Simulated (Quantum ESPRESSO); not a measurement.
**Converging the k-point mesh: La2O3 (P3m1, 5 atoms in the cell)**

```
La2O3
1.0
    3.95970     0.00000     0.00000
   -1.97985     3.42920     0.00000
    0.00000     0.00000     6.16065
La O
2 3
Direct
  0.33333   0.66667   0.25512
  0.66667   0.33333   0.75300
  0.00000   0.00000   0.00000
  0.33333   0.66667   0.64700
  0.66667   0.33333   0.35300
```

Level of theory: PBE, GBRV 1.5 ultrasoft (PBE) pseudopotentials (plane waves; Quantum ESPRESSO).

Base settings: ecutwfc = 40 Ry; ecutrho = 200 Ry; occupations = smearing; smearing = fd; degauss = 0.0036749 Ry; potentials = {La: la_pbe_v1.uspp.F.UPF, O: o_pbe_v1.2.uspp.F.UPF}; K_POINTS = automatic 3 3 2 0 0 0; conv_thr = 1e-10 Ry.

Only quantities that move along the ladder and can be compared are tabulated.

The count of work is k-points × plane waves × bands × iterations; it is no time. Core times come from one kind of shared machine, to one figure; runs under 30 s give none.

The starting cell has typed, rounded lattice constants, without a prior relaxation at this level. Its lattice was rescaled by up to half a per cent. One atom was moved a little off its site on purpose.

Steps (K_POINTS): automatic 2 2 1 0 0 0; automatic 3 3 2 0 0 0; automatic 4 4 2 0 0 0; automatic 5 5 3 0 0 0; automatic 6 6 4 0 0 0; automatic 8 8 4 0 0 0; automatic 9 9 5 0 0 0; automatic 11 11 6 0 0 0; automatic 14 14 8 0 0 0; automatic 15 15 9 0 0 0; automatic 19 19 11 0 0 0.

What is the coarsest K_POINTS that holds the free energy within 1 meV/atom of the last step, with all finer ones?

automatic 3 3 2 0 0 0, at 0.016 of the last step's count of work and about 0.05 of the last step's time; the step before is off by 130 meV/atom.

What is the coarsest K_POINTS that holds the forces within 0.01 eV/Å of the last step, with all finer ones?

automatic 4 4 2 0 0 0, at 0.020 of the last step's count of work and about 0.05 of the last step's time; the step before is off by 0.022 eV/Å.

What is the coarsest K_POINTS that holds the pressure within 1 GPa of the last step, with all finer ones?

automatic 3 3 2 0 0 0, at 0.016 of the last step's count of work and about 0.05 of the last step's time; the step before is off by 2.1 GPa.

```csv
K_POINTS,free energy less the last step's (meV/atom),pressure (GPa),largest difference of a force vector from the last step's (eV/Å),count of work / last,core time / last (rough)
automatic 2 2 1 0 0 0,131.88,2.27,0.447,0.0045,–
automatic 3 3 2 0 0 0,-0.41,0.12,0.022,0.016,0.05
automatic 4 4 2 0 0 0,0.78,0.19,0.005,0.020,0.05
automatic 5 5 3 0 0 0,0.03,0.18,0.000,0.031,0.06
automatic 6 6 4 0 0 0,0.00,0.18,0.000,0.061,0.08
automatic 8 8 4 0 0 0,0.00,0.18,0.000,0.095,0.1
automatic 9 9 5 0 0 0,0.00,0.18,0.000,0.13,0.1
automatic 11 11 6 0 0 0,0.00,0.18,0.000,0.24,0.2
automatic 14 14 8 0 0 0,0.00,0.18,0.000,0.43,0.3
automatic 15 15 9 0 0 0,0.00,0.18,0.000,0.54,0.5
automatic 19 19 11 0 0 0,0.00,0.18,0.000,1.0,1
```
